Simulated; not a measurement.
# Defect calculation: O on the B site in bulk hexagonal BN (AA')

Computed with PBE-D3(BJ), PAW (plane waves to 420 eV). Cell: 128 sites, 4×4×2 repeats of a cell of 4 atoms; final energies on a 2×2×2 Γ-centred mesh. Site at the start: the B site. Energies of charged states are corrected for periodic images (point charge plus alignment at distant sites). Dielectric constants: PBE linear response of the host. Host gap at this level: 4.23 eV. A cell of this size leaves errors of a few tenths of an eV. Levels are measured in PBE's own, too narrow, gap. Spin–orbit coupling is left out. Each state is the lowest found from its start.

Charges with a result: +3, +2, +1, 0, −1. Others weren't obtained, and one of them could lie lower, also by skipping a charge.

| charge | moment (μB) | point group | largest move off a lattice site (Å) | image correction with alignment (eV) |
|---|---|---|---|---|
| +3† | not spin-polarised | – | 0.37 | 1.15 |
| +2† | quenched | – | 0.38 | 0.69 |
| +1 | not spin-polarised | – | 0.37 | 0.34 |
| 0 | 1.0 | Cs | 0.60 | 0.00 |
| −1† | not spin-polarised | – | 1.11 | 0.19 |

† Not settled in this cell, so no level is given: charge +3: a level filled in part, a large or scattered potential alignment, level within 0.1 eV of a band edge or past it; charge +2: a level filled in part, a large or scattered potential alignment, level within 0.1 eV of a band edge or past it; charge −1: a large or scattered potential alignment.

Point groups are those of the whole cell at tolerances of 0.03 and 0.1 Å ("near" where only the looser one holds); none is given for unsettled states.

Starting moments that weren't kept: charge +2 began with 1 μB and ended with 0.0.

Transition levels above the valence-band maximum: ε(+1/0) = 0.22 eV. With a charge missing or unsettled, these needn't be thermodynamic levels.

Flagged in the runs: a doubtful potential alignment, a strain field that reaches the edge of the cell.

All states together cost very roughly 6 core-hours.
